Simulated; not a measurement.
Start of a relaxation of PbI2 on PbI2 (PbI2 octahedral (1T); facing atoms over hollows or bridges):

```
CELL_PARAMETERS angstrom
      4.55003     0.00000     0.00000
     -2.27502     3.94044     0.00000
      0.00000     0.00000    28.58000
ATOMIC_POSITIONS crystal
  I  0.66667 0.33333 0.31491
  Pb 0.00000 0.00000 0.38034
  I  0.33333 0.66667 0.44577
  I  0.66667 0.33333 0.55423
  Pb 0.00000 0.00000 0.61966
  I  0.33333 0.66667 0.68509
```

The numbers are results of PBE+D3(BJ) (plane waves to 420 eV, PAW), not measurements. No spin–orbit coupling. Its k-point mesh 9×9×1, Fermi–Dirac width 0.01 eV. A dipole correction is on.

Held fixed: the whole cell; free forces relaxed under 0.012 eV/Å.

Question: What does it relax into, and how much energy is released?

Answer: The energy falls by 0.009 eV, and the end has space group P-3m1, which the start had and the run cannot lower; the largest move of an atom within the cell is 0.117 Å (I6).

```
CELL_PARAMETERS angstrom
      4.55003     0.00000     0.00000
     -2.27502     3.94044     0.00000
      0.00000     0.00000    28.58000
ATOMIC_POSITIONS crystal
  I  0.66667 0.33333 0.31082
  Pb 0.00000 0.00000 0.37743
  I  0.33333 0.66667 0.44380
  I  0.66667 0.33333 0.55620
  Pb 0.00000 0.00000 0.62257
  I  0.33333 0.66667 0.68918
```
